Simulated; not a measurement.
# AlN under load (space group R3m): band-edge transport data

Data:

```
CELL_PARAMETERS angstrom
     -0.01894     2.19069     2.19069
      2.19069    -0.01894     2.19069
      2.19069     2.19069    -0.01894
ATOMIC_POSITIONS crystal
  Al 0.99940 0.99940 0.99940
  N  0.25060 0.25060 0.25060
```

Method: r2SCAN with spin-orbit coupling, rigid bands (plane waves, PAW). Condition of this run: biaxial stress in (111) of -4.5 GPa (compression positive) (the target of the relaxation). Cell: cell and atoms relaxed with PBEsol, then loaded as said.

```
Quantity                                                                                                                                                       Value
---------------------------------------------------------------------------------------------------------------------------------------  ---------------------------
band gap                                                                                                                                                     3.85 eV
electron conductivity mass (300 K, dilute)                                                                                                                   0.38 mₑ
hole conductivity mass (300 K, dilute)                                                                                                                       1.24 mₑ
effective density of states N_c (300 K)                                                                                                                  1.7e19 cm⁻³
effective density of states N_v (300 K)                                                                                                                  1.3e20 cm⁻³
density-of-states mass, electrons                                                                                                                            0.78 mₑ
density-of-states mass, holes                                                                                                                                 2.9 mₑ
Seebeck coefficient, n-type 1e19 cm⁻³, 300 K                                                                                                               -270 μV/K
best n-type power factor at 300 K for τ = 10 fs (best axis; densities from 1e16 to 1e21 cm⁻³ tried, whether or not they can be reached)  7.7 μW/(cm·K²) at 1e20 cm⁻³
Seebeck coefficient, p-type 1e19 cm⁻³, 300 K                                                                                                                490 μV/K
```

Rigid bands; masses and Seebeck coefficients take one relaxation time τ for all states and one kind of carrier; polarons and phonon drag are left out. Geometry: cell and atoms relaxed with PBEsol.

AlN under load (space group R3m) is not the form stable at room temperature and pressure; it is a metastable, high-pressure, high- or low-temperature or hypothetical form.
